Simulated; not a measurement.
Band gap of BeS (model structure, started from the rocksalt type, Fm-3m, No. 225, 2 atoms in the cell) at the PBEsol cell as the share of exact exchange is varied in the screened HSE06 form (plane-wave PAW, no spin–orbit coupling; the standard share is 25 %).

| exact exchange (%) | gap (eV) |
|---|---|
| 10 | 1.28 |
| 20 | ? |
| 35 | ? |
| 50 | ? |

Task: Some entries are withheld; supply them.

Result: 
- 20, gap (eV): 1.59
- 35, gap (eV): 2.08
- 50, gap (eV): 2.60

Where the gap is open it grows by about 0.33 eV for each 10 % of exact exchange.

A model structure was made by putting elements into a prototype or built by hand; it is no filed structure, need not be a known phase, and can be a saddle point held by its symmetry.
